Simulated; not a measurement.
Take CuI in the zinc blende structure (space group F-43m, No. 216; a = 5.939 Å) as the base.

The change: every I is replaced by Te; the structure is relaxed again.

Levels (PAW): PBEsol (420 eV, no SOC); r2SCAN (500 eV, scalar-relativistic without spin-orbit coupling).

The geometry is relaxed with PBEsol.

| Property | Result |
|---|---|
| PBEsol pressure | 0.0 GPa |

With r2SCAN at the same geometry, the pressure goes from zero to 1.9 GPa.

Single points use the geometry relaxed with PBEsol. Their cutoffs differ, which shifts pressures a little. No phonon test of stability was made. As relaxed here, CuTe is a hypothetical phase, not in the database extracts checked. The final runs are not spin-polarised. An odd electron count without spin: CuTe.
